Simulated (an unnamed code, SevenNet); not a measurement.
For Ta₂Si (I4/mcm, No. 140, 6 atoms in the cell; start mp-2783), the machine-learned potential SevenNet-0 (trained on PBE and PBE+U data) gives:

| Quantity | Result |
|---|---|
| lattice constant a | 6.162 Å |
| c axis length | 5.148 Å |
| formation enthalpy | -0.585 eV/atom |

What does PBE-D3(BJ) in the unnamed code (PAW) give for the same quantities?


- lattice constant a: 6.135 Å (falls by 0.4 %)
- lattice parameter c: 5.031 Å (decreases by 2.3 %)
- formation enthalpy: -0.633 eV/atom (moves by -0.048 eV/atom)

Changes are worked out from the printed values.

Unless a cell is named, each level is at its own relaxed cell (SevenNet-0 16.29, PBE-D3(BJ) 15.78 Å³/atom).

Levels without +SOC leave out spin–orbit coupling, which shifts energies and cells of such heavy elements.

Caveats: the relaxation could not lower the start's symmetry, so the cell can be a saddle point above a distorted one (SevenNet-0, PBE-D3(BJ)). The unnamed code's density-functional and Hartree–Fock values are scalar-relativistic unless marked +SOC, with PAW data made under PBE.

A start named mp-… is a Materials Project structure, which need not be a measured phase.

The unnamed code is a first-principles code.
